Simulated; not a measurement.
Consider a (110) superlattice of 7 layers of AlSb and 7 of HgS (both in the zinc blende type), in-plane lattice that of HgS; the cell holds Al7Sb7Hg7S7 (HgS held in this type, which need not be the stable form).

Method: PBE (plane waves to 420 eV, PAW). Spin–orbit coupling is left out; with elements this heavy it can move edges by tenths of an eV. Its k-point mesh 7×5×1, Fermi–Dirac width 0.01 eV.

**Question.** Predict its period and gap.

**Answer.** 
- period = 30.56 Å
- in-plane lattice vector = 4.237 Å
- strain of bulk AlSb held on this lattice, in plane and along the normal = -3.73 and -3.78 %, then +2.67 %
- PBE gap of the superlattice over the mesh and listed points off it = 0.11 eV
